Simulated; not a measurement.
**NaCl, response to strain**

The reference is NaCl in the rock salt structure (space group Fm-3m, No. 225; a = 5.6015 Å). Axes: x, y, z lie along the cube axes.

Strains are applied to the cell and any free atomic positions relax; under biaxial strain the out-of-plane vector relaxes too.

Level of theory: PBEsol, no SOC.

Candidates:
(a) biaxial strain −1.67 %, plane normal [111], relaxed out of plane
(b) biaxial strain +2.08 %, plane normal [111], relaxed out of plane
(c) biaxial strain +1.25 %, plane normal [111], relaxed out of plane
(d) biaxial strain −0.83 %, plane normal [111], relaxed out of plane

Problem. Order them by out-of-plane strain, lowest first.

Solution. (b) biaxial strain +2.08 %, plane normal [111], relaxed out of plane (-1.77 %), (c) biaxial strain +1.25 %, plane normal [111], relaxed out of plane (-1.05 %), (d) biaxial strain −0.83 %, plane normal [111], relaxed out of plane (+0.72 %), (a) biaxial strain −1.67 %, plane normal [111], relaxed out of plane (+1.43 %)

Stability against distortions was not tested.
